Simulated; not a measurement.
Start of a relaxation of (Zn,Mg,Cd)O alloy cell Cd7Mg7Zn2O16 (wurtzite start), prepared with a machine-learned potential:

```xyz
32
Lattice="6.9485 0.0021 -0.0001 -3.4724 6.0161 -0.0005 -0.0001 -0.0009 10.9279" Properties=species:S:1:pos:R:3 pbc="T T T"
Mg    -0.0155     1.9838    -0.0007
Zn    -0.0283     1.9587     5.3938
Cd    -1.7660     5.0121    -0.0090
Cd    -1.7705     5.0281     5.3841
Mg     3.4949     2.0094     0.0038
Cd     3.4995     1.9923     5.4273
Mg     1.7611     5.0367    -0.0364
Cd     1.7629     5.0560     5.4801
Mg     1.7225     1.0445     2.6359
Cd     1.7364     1.0342     8.2161
Cd     0.0433     3.9870     2.6233
Cd     0.0203     3.9812     8.2115
Mg     5.2254     1.0119     2.5977
Zn     5.2175     1.0158     8.2960
Mg     3.4540     4.0012     2.5967
Mg     3.4613     3.9940     8.2967
O     -0.0066     1.8603     1.9753
O     -0.1473     1.9055     7.4341
O     -1.8494     5.0950     2.2024
O     -1.8754     4.9340     7.6557
O      3.4885     2.0036     2.0279
O      3.6124     2.0823     7.6848
O      1.8635     5.0968     1.9613
O      1.8754     5.0953     7.7339
O      1.6221     1.0957     4.6608
O      1.7468     1.1622    10.4294
O      0.0176     3.8685     4.8748
O      0.1280     3.9327    10.4505
O      5.3231     1.0653     4.5982
O      5.2106     1.0178    10.3306
O      3.4387     3.9929     4.5714
O      3.3497     3.9236    10.2887
```

The numbers are results of PBE (plane waves to 420 eV, PAW), not measurements. Scalar-relativistic, without spin–orbit coupling. Its k-point mesh 4×4×2, Fermi–Dirac width 0.01 eV.

Held fixed: nothing of the cell; free forces relaxed under 0.03 eV/Å.

What does it relax into, and how much energy is released?

The energy falls by 0.042 eV, and the end has space group P1.

```xyz
32
Lattice="6.9119 0.0184 -0.0071 -3.4400 5.9721 -0.0019 -0.0111 -0.0099 10.9307" Properties=species:S:1:pos:R:3 pbc="T T T"
Mg     0.0000     1.9738     0.0149
Zn    -0.0368     1.9495     5.3790
Cd    -1.7297     4.9744    -0.0091
Cd    -1.7796     5.0005     5.3793
Mg     3.4763     2.0048     0.0036
Cd     3.4843     1.9911     5.4376
Mg     1.7666     5.0013    -0.0481
Cd     1.7666     5.0501     5.4988
Mg     1.7240     1.0445     2.6420
Cd     1.7058     1.0173     8.2024
Cd     0.0711     3.9713     2.6455
Cd     0.0031     3.9207     8.1789
Mg     5.2062     1.0204     2.5899
Zn     5.1802     1.0068     8.2961
Mg     3.4510     3.9910     2.5985
Mg     3.4461     3.9651     8.2941
O      0.0026     1.8604     1.9892
O     -0.1654     1.8621     7.4048
O     -1.8139     5.0565     2.2121
O     -1.8749     4.8879     7.6260
O      3.4734     2.0021     2.0279
O      3.5761     2.0613     7.6771
O      1.8700     5.0746     1.9505
O      1.8528     5.0444     7.7366
O      1.6213     1.1045     4.6615
O      1.7307     1.1400    10.4220
O      0.0239     3.8659     4.8919
O      0.1297     3.8947    10.4253
O      5.2846     1.0700     4.5865
O      5.1856     1.0160    10.3348
O      3.4060     3.9758     4.5676
O      3.3460     3.9004    10.2859
```
